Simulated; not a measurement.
PbSe: energy against volume

PbSe (rock salt, Fm-3m, 30.048 Å³/atom at rest, cube axes along x, y and z) under an equal strain ε along all three axes. PBE in a plane-wave DFT program (PAW, default set), 420 eV, 9×9×9 Γ-centred mesh, Fermi-Dirac smearing 0.05 eV; ions are relaxed within the symmetry of each cell.

Here V stands for volume and E for E less E0.

| volume (Å³/atom) | E less E0 (meV/atom) | pressure (GPa) |
|---|---|---|
| 28.281 | 16.74 | 3.21 |
| 28.716 | 9.24 | 2.32 |
| 29.156 | 4.02 | 1.49 |
| 29.600 | 0.98 | 0.71 |
| 30.048 | 0.00 | -0.01 |
| 30.501 | 0.99 | -0.68 |
| 30.959 | 3.85 | -1.31 |
| 31.421 | 8.48 | -1.89 |
| 31.887 | 14.79 | -2.43 |
| 32.834 | ? | ? |

### Question
Fit E against V with the third-order Birch-Murnaghan form, a cubic in V^(-2/3), and predict the withheld value at V = 32.834.

### Answer
With u = V^(-2/3) - 0.1035, the rows have u = 0.0042300, 0.0031393, 0.0020637, 0.0010054, -0.0000359, -0.0010629, -0.0020757, -0.0030723, -0.0040532. Least squares gives E = 0.003 + 45.3·u + 917829·u² + 1617335·u³. Residuals (row less fit): 0.000, -0.001, 0.000, 0.002, -0.003, 0.000, 0.001, 0.000, 0.000; standard error 0.002 (degrees of freedom: 5). Its minimum lies at u = -0.0000247, so V0 = (0.1034753)^(-3/2) = 30.04. There d²E/du² = 1835000, so B0 = (4/9) × 30.04^(-7/3) × 1835000 × 0.160218 = 46.6 GPa (the last factor turns the table's units into GPa). At the withheld row, u = -0.0059747, so E = 0.003 + 45.3 × (-0.0059747) + 917829 × (-0.0059747)² + 1617335 × (-0.0059747)³ = 32.151 meV/atom. The calculation gives 32.11 meV/atom, 0.041 meV/atom below the prediction (0.1 % of the range of E in the table). The row lies outside the fitted rows, so this is an extrapolation. The fitted rows scatter only by rounding.

Other structures, which can take over under pressure, weren't tried. Rows are the converged runs of the series near zero and its far end; series whose fitted rows scatter by over a few per cent of the range, as at a crossing or softening among them, aren't shown in this form.
